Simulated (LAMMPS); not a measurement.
Pressure dependence of liquid Ni at 2250 K, from the melt.

All values are model results, not measurements: MD with a machine-learned potential, pair style snap, file Ni_Zuo_JPCA2020.snap (LAMMPS).

```tsv
P (GPa)	state	volume	coordination number	self-diffusion coefficient of Ni (not corrected for cell size)
0	liquid	12.249 ± 0.008 Å³/atom	12.9 (counted to 3.38 Å)	(6.0 ± 0.3) × 10^-5 cm²/s
2	liquid	12.07 ± 0.01 Å³/atom	12.7 (counted to 3.34 Å)	(4.9 ± 0.2) × 10^-5 cm²/s
5	liquid	11.829 ± 0.006 Å³/atom	13.2 (counted to 3.38 Å)	(4.8 ± 0.5) × 10^-5 cm²/s
```

Caution: a run this short can hold a crystal over, or a liquid under, the potential's own melting point, which these runs don't give.

Caution (5 GPa): enthalpy drifts during the constant-pressure average: a transition or slow ageing; fluctuation values are void.

Estimate the isothermal bulk modulus at zero pressure. A parabola P(ln V) through the three points gives −dP/d ln V = 130 GPa at zero pressure.

States go by the mean squared displacement: a species diffuses where it passes 1.5 Å², still rises and gives D over 1e-6 cm²/s; a crystal has left its structure where atoms lie 0.35 Å off their sites on average or a cubic box changes its shape by 3 %, or the axial ratios of another lie 8 % off the starting cell's, which the potential's own relaxation can also do.

Errors of D are the spread over four groups of atoms in one short run; a floor of about 5 %, a picked value, is safer.

The ± values are statistical; the model's systematic error is not in them.
